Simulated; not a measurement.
System: SnTe (model structure, within 0.1 Å of P6₃/mmc, No. 194, 4 atoms in the cell). Method: PBEsol (PAW).

Run with plane-wave cutoff 520 eV, 6×6×6 k mesh, Fermi–Dirac smearing 0.01 eV, scalar-relativistic PAW data made under PBE.

Cell (relaxed with PBEsol):

```yaml
crystal:
  lattice:
    - [5.32739, 0.00000, 0.00000]
    - [-2.66370, 4.61366, 0.00000]
    - [0.00000, 0.00000, 6.34846]
  atoms:
    - { symbol: Sn, position: [0.66667, 0.33333, 0.06256] }
    - { symbol: Sn, position: [0.33333, 0.66667, 0.56256] }
    - { symbol: Te, position: [0.66667, 0.33333, 0.56264] }
    - { symbol: Te, position: [0.33333, 0.66667, 0.06264] }
```

Q: Predict the band gap, smallest direct gap on the k points sampled and direct gap at Γ.

A: 
- band gap = 0.30 eV
- smallest direct gap on the k points sampled = 0.34 eV
- direct gap at Γ = 2.58 eV

Spin–orbit coupling is not included; it can close the smallest gap of 0.30 eV.

Cost on a shared machine: about 40 core-seconds (a rough figure).

A model structure was made by putting elements into a prototype or built by hand; it is no filed structure, need not be a known phase, and can be a saddle point held by its symmetry.
